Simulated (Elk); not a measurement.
Input and output of a self-consistent single point for ZrSe₂ (P-3m1, 3 atoms in the cell) (Elk).

Method: PBEsol, all-electron FP-LAPW, Elk's shipped species files, default APW+lo basis run with Elk.

```
ZrSe2
1.0
    3.74293     0.00000     0.00000
   -1.87146     3.24147     0.00000
    0.00000     0.00000     6.28535
Zr Se
1 2
Direct
  0.00000   0.00000   0.00000
  0.66667   0.33333   0.75588
  0.33333   0.66667   0.24412
```

Reference input (self-consistent single point, DFT, PBE, all-electron FP-LAPW, Elk's shipped species files, default APW+lo basis): xctype = 20; swidth = 0.00183747 Ha; ngridk = 8 8 4; rmtscf = 0.94; maxscl = 100. This run's input differs from it in these lines:

```diff
@@ -4,3 +4,3 @@
 xctype
-  20
+  22
```

Output, abridged:

```
│ Self-consistent loop started │
│ Loop number : 1 │
 total energy                :     -8463.74259604
│ Loop number : 2 │
 total energy                :     -8463.68053030
RMS change in Kohn-Sham potential (target) :   0.1400339019     (  0.1000000000E-05)
Absolute change in total energy (target)   :   0.6206573979E-01 (  0.1000000000E-03)
│ Loop number : 3 │
 total energy                :     -8463.33917029
RMS change in Kohn-Sham potential (target) :   0.1345366659     (  0.1000000000E-05)
Absolute change in total energy (target)   :   0.3568764508     (  0.1000000000E-03)
│ Loop number : 4 │
   [... lines left out ...]
Absolute change in total energy (target)   :   0.1462084459E-02 (  0.1000000000E-03)
│ Loop number : 13 │
 total energy                :     -8454.62819382
RMS change in Kohn-Sham potential (target) :   0.1238315891E-05 (  0.1000000000E-05)
Absolute change in total energy (target)   :   0.4180718843E-03 (  0.1000000000E-03)
│ Loop number : 14 │
 total energy                :     -8454.62821974
RMS change in Kohn-Sham potential (target) :   0.1906713100E-06 (  0.1000000000E-05)
Absolute change in total energy (target)   :   0.7860347978E-04 (  0.1000000000E-03)
Convergence targets achieved

│ Loop number : 15 │

Energies :
 Fermi                       :     0.198049901139
 total energy                :     -8454.62822411

Density of states at Fermi energy :    1.765943324
 (states/Hartree/unit cell)

Estimated indirect band gap :   0.1041493758E-01
 from k-point      1 to k-point     30
Estimated direct band gap   :   0.3830629841E-01
 at k-point      1

Charges :
 core                        :    64.00000000
 valence                     :    44.00000000
 interstitial                :    6.202547642
 muffin-tins (core leakage)
  species :    1 (Zr)
   atom    1                 :    37.52778589     (  0.8659298793E-05)
  species :    2 (Se)
   atom    1                 :    32.13483323     (  0.1521785977E-03)
   atom    2                 :    32.13483323     (  0.1521785977E-03)
 total in muffin-tins        :    101.7974524
 total calculated charge     :    107.9834208
 total charge                :    108.0000000
 error                       :   0.1657919769E-01

│ Self-consistent loop stopped │
```

The run converged in 15 iterations. The count includes the last loop, which Elk runs after its targets are met. 

The starting cell comes from a database of computed structures (which also holds hypothetical and non-ambient phases and stackings), without a prior relaxation at this level. Its lattice was rescaled by a random factor within 2.5 % of one. Values depend on the basis (sphere radii, cutoffs, local orbitals), which need not be converged. The log's line on a gap gives a spacing of levels on this mesh, which the program prints for metals too.
